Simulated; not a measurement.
A thermal frame of free sheet of monolayer 1T SnS2, cell Sn16S32, with vacuum along z, from MD with PBE at 540 K. Computed with PBE (plane waves, PAW).

plane-wave cutoff: 420 eV
k-points: Γ only
Fermi-Dirac width: 0.050 eV
spin: not polarised; no spin-orbit coupling

A check of the k-sampling: on the last frame of the same run a denser mesh moved the PBE forces by 0.028 eV/Å rms and the free energy by -22 meV/atom.

```
CELL_PARAMETERS angstrom
     14.80456     0.00000     0.00000
     -7.40228    12.82112     0.00000
      0.00000     0.00000    15.95683
ATOMIC_POSITIONS crystal
  S  0.08598 0.15328 0.57519
  S  0.19129 0.08181 0.39522
  Sn 0.99875 0.99193 0.48822
  S  0.09759 0.40962 0.57594
  S  0.17927 0.32743 0.39566
  Sn 0.01106 0.23705 0.48351
  S  0.07432 0.64912 0.60191
  S  0.17654 0.59913 0.40611
  Sn 0.00229 0.48987 0.50333
  S  0.08672 0.93067 0.59277
  S  0.15580 0.82153 0.40701
  Sn 0.99611 0.74657 0.50890
  S  0.34670 0.17303 0.57400
  S  0.42489 0.07694 0.39618
  Sn 0.24475 0.98805 0.49446
  S  0.34243 0.40986 0.58787
  S  0.43226 0.34139 0.38906
  Sn 0.26590 0.24847 0.48074
  S  0.33334 0.66605 0.59351
  S  0.43146 0.60103 0.41256
  Sn 0.26584 0.52046 0.48619
  S  0.33850 0.92039 0.59077
  S  0.43360 0.83230 0.41382
  Sn 0.24596 0.75154 0.50612
  S  0.60314 0.18795 0.57147
  S  0.66425 0.07642 0.39312
  Sn 0.49980 0.00408 0.48356
  S  0.59026 0.40423 0.58721
  S  0.68113 0.34656 0.39563
  Sn 0.50925 0.24929 0.47449
  S  0.57607 0.66678 0.62208
  S  0.65503 0.58096 0.41859
  Sn 0.49979 0.47436 0.50496
  S  0.59489 0.93926 0.58860
  S  0.66175 0.81834 0.42212
  Sn 0.51437 0.76286 0.51897
  S  0.83676 0.15818 0.57685
  S  0.91963 0.07306 0.39527
  Sn 0.75156 0.99012 0.48839
  S  0.83812 0.39259 0.59385
  S  0.93878 0.32548 0.39451
  Sn 0.76998 0.24862 0.48352
  S  0.83001 0.65453 0.60718
  S  0.92129 0.57474 0.42848
  Sn 0.75033 0.50033 0.49220
  S  0.83945 0.91316 0.59688
  S  0.91452 0.81944 0.41850
  Sn 0.74318 0.73729 0.53004
```

Question: Give the forces on all atoms (eV/Å), the Kohn-Sham gap at the supercell's Γ point.

Answer: 
```tsv
atom	Fx Fy Fz
S1	0.147 0.530 0.248
S2	-0.935 -0.401 -0.346
Sn3	0.158 0.178 0.419
S4	0.319 0.206 0.194
S5	-0.021 0.246 -0.107
Sn6	-0.101 0.667 0.534
S7	0.251 1.018 -0.373
S8	-0.537 -0.452 -0.247
Sn9	0.824 -0.540 0.779
S10	0.669 -0.822 -0.208
S11	0.227 0.068 0.330
Sn12	0.703 0.025 1.277
S13	0.392 -0.301 0.190
S14	-1.294 0.205 -1.093
Sn15	0.170 0.908 0.443
S16	-0.463 -0.261 -0.350
S17	-0.018 -0.240 -0.083
Sn18	-0.751 0.012 0.360
S19	-0.286 0.194 0.344
S20	0.541 -0.441 0.012
Sn21	0.205 -1.145 0.547
S22	-0.399 0.010 -0.274
S23	-0.984 -0.225 -0.283
Sn24	0.783 -0.300 0.281
S25	-0.291 -1.107 0.045
S26	0.750 0.398 0.030
Sn27	1.799 -0.175 1.379
S28	0.149 0.010 0.266
S29	0.413 -0.096 -0.563
Sn30	0.362 -0.244 0.632
S31	0.463 0.203 -1.123
S32	0.744 0.868 -0.277
Sn33	-1.115 1.405 0.258
S34	0.029 -0.162 0.363
S35	0.965 -0.128 -0.873
Sn36	-0.691 -1.047 0.698
S37	0.621 -0.101 -0.030
S38	0.012 -0.528 -0.492
Sn39	-0.418 0.977 0.632
S40	0.101 0.453 -0.813
S41	-0.857 0.550 -0.163
Sn42	-0.773 -0.316 -0.124
S43	0.282 -0.125 -0.437
S44	-0.473 0.744 -2.084
Sn45	-0.189 -0.879 1.223
S46	-0.093 0.496 -0.447
S47	-0.534 -0.471 -0.846
Sn48	-0.857 0.136 0.150
```
- Kohn-Sham gap at the supercell's Γ point = 1.21 eV
